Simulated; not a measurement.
# Alloy series in Cu3N

The reference is Cu$_{3}$N (space group Pm-3m, No. 221).

```
CELL_PARAMETERS angstrom
      3.76491     0.00000     0.00000
      0.00000     3.76491     0.00000
      0.00000     0.00000     3.76491
ATOMIC_POSITIONS crystal
  N  0.00000 0.00000 0.00000
  Cu 0.50000 0.00000 0.00000
  Cu 0.00000 0.00000 0.50000
  Cu 0.00000 0.50000 0.00000
```

The other end (x = 1) is Cu₃P in the anti-ReO3 type structure (space group Pm-3m, No. 221; a hypothetical phase, not in the database extracts checked): 20.12 Å³/atom, gap 0.39 eV; this end may not be an ambient phase.

P replaces a fraction x of N; each row is one arrangement (x, atoms in the cell, starting space group or random), fully relaxed.

Method: DFT with PBEsol, PAW potentials and a 420 eV plane-wave cutoff, no spin-orbit coupling.

Notes on the quantities. deviation of the volume from the linear: Vegard-type) interpolation; mixing energy: to 0.01 eV only: unlike meshes or grids; against an end that may be hypothetical.

| case | deviation of the volume from the linear | shortest interatomic distance | mixing energy | density |
|---|---|---|---|---|
| base | – | 1.882 Å | – | 6.37 g/cm³ |
| x(P) = 0.333, 12 atoms, P-3m1 | -2.7 % | 1.871 Å | -0.01 eV/atom | 5.75 g/cm³ |
| x(P) = 0.5, 8 atoms, P4/mmm (arrangement B) | -0.5 % | 1.868 Å | +0.06 eV/atom | 5.32 g/cm³ |
| x(P) = 0.5, 8 atoms, Fm-3m | -1.5 % | 1.892 Å | +0.01 eV/atom | 5.37 g/cm³ |
| x(P) = 0.5, 8 atoms, P4/mmm (arrangement A) | +0.4 % | 1.838 Å | +0.13 eV/atom | 5.26 g/cm³ |
| x(P) = 0.667, 12 atoms, Cmmm | -11.6 % | 1.879 Å | -0.05 eV/atom | 5.68 g/cm³ |
| x(P) = 0.667, 12 atoms, P4/mmm | -11.6 % | 1.873 Å | -0.06 eV/atom | 5.68 g/cm³ |

Each cell is one ordered arrangement of few atoms, which overstates ordering effects compared with a random alloy. Whether these cells are dynamically stable was not tested. The final runs are not spin-polarised. Cu9P2N has a high density of states at the Fermi level and may be magnetic at this level. Under x(P) = 0.667, 12 atoms, Cmmm and x(P) = 0.667, 12 atoms, P4/mmm the cell changed shape so far that it is another structure. The zero or small gap of Cu9PN2, Cu3N and Cu6PN can change with the level of theory.
